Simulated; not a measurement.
# PBE against PBEsol: Pd, uniaxial strain ε_zz = −0.83 %

Take Pd in the fcc (Cu type) structure (space group Fm-3m, No. 225; a = 3.9455 Å; relaxed with 0.1 eV smearing) as the base. Axes: x, y, z lie along the cube axes.

(Cell as relaxed with PBE.)

Levels (PAW): PBE (420 eV, spin-orbit coupling left out); PBEsol (420 eV, no spin-orbit coupling).

Each level relaxes its own structure.

| base | PBE | PBEsol |
|---|---|---|
| volume per atom | 15.35 Å³ | 14.58 Å³ |
| lattice parameter a | 394.5 pm | 387.8 pm |
| band gap | zero | zero |

Perturbation: uniaxial strain ε_zz = −0.83 %, all other strain components held at zero, atoms relaxed at fixed cell.

```csv
quantity,PBE,PBEsol
"pressure (mean of the normal stresses, compression positive)",1.4 GPa,1.7 GPa
energy relative to the base (free energy F),+0.7 meV/atom,+0.8 meV/atom
```

PBE's pressure lies 0.3 GPa below PBEsol's. Neither level is exact; PBEsol is the comparison here, not a measurement.

No phonon test of stability was made. The final runs are not spin-polarised.
